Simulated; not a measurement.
A computed series for NaCl: pressure series

Consider NaCl in the rock salt structure (space group Fm-3m, No. 225).

```
NaCl
1.0
    0.00000     2.80075     2.80075
    2.80075     0.00000     2.80075
    2.80075     2.80075     0.00000
Cl Na
1 1
Cartesian
  0.00000   0.00000   0.00000
  2.80075   2.80075   2.80075
```

Cell and atoms are relaxed at each pressure.

All numbers come from DFT with PBEsol, PAW potentials and a 420 eV plane-wave cutoff, scalar-relativistic without spin-orbit coupling.

Notes on the quantities. enthalpy: H = E + PV relative to the base's energy; hole mass: degenerate bands, along [100].

```json
[
 {"change": "base", "enthalpy": "–", "hole mass": "0.60, 2.7, 2.7 mₑ (at Γ)", "shortest interatomic distance": "2.801 Å"},
 {"change": "pressure −2 GPa", "enthalpy": "-0.29 eV/atom", "hole mass": "–", "shortest interatomic distance": "2.893 Å"},
 {"change": "pressure −1 GPa", "enthalpy": "-0.14 eV/atom", "hole mass": "0.62, 2.8, 2.8 mₑ (at Γ)", "shortest interatomic distance": "2.841 Å"},
 {"change": "pressure 3 GPa", "enthalpy": "+0.39 eV/atom", "hole mass": "0.55, 2.4, 2.4 mₑ (at Γ)", "shortest interatomic distance": "2.715 Å"},
 {"change": "pressure 7 GPa", "enthalpy": "+0.87 eV/atom", "hole mass": "0.51, 2.2, 2.2 mₑ (at Γ)", "shortest interatomic distance": "2.640 Å"},
 {"change": "pressure 15 GPa", "enthalpy": "+1.73 eV/atom", "hole mass": "0.47, 1.9, 1.9 mₑ (at Γ)", "shortest interatomic distance": "2.541 Å"},
 {"change": "pressure 30 GPa", "enthalpy": "+3.17 eV/atom", "hole mass": "0.43, 1.7, 1.7 mₑ (at Γ)", "shortest interatomic distance": "2.431 Å"},
 {"change": "pressure 50 GPa", "enthalpy": "+4.85 eV/atom", "hole mass": "(withheld)", "shortest interatomic distance": "2.339 Å"},
 {"change": "pressure 75 GPa", "enthalpy": "+6.75 eV/atom", "hole mass": "0.38, 1.3, 1.3 mₑ (at Γ)", "shortest interatomic distance": "(withheld)"},
 {"change": "pressure 100 GPa", "enthalpy": "+8.48 eV/atom", "hole mass": "0.36, 1.2, 1.2 mₑ (at Γ)", "shortest interatomic distance": "2.205 Å"}
]
```

Q: What belongs in the blanks?

A: 
- pressure 50 GPa, hole mass: 0.40, 1.4, 1.4 mₑ (at Γ)
- pressure 75 GPa, shortest interatomic distance: 2.262 Å

The levels and masses belong to the bands next to the band gap. Load acts through the strain it causes; cell and atoms are relaxed under it. Effective masses come from finite differences of ±0.01 Å⁻¹. Whether these cells are dynamically stable was not tested. Competing high-pressure phases were not computed.
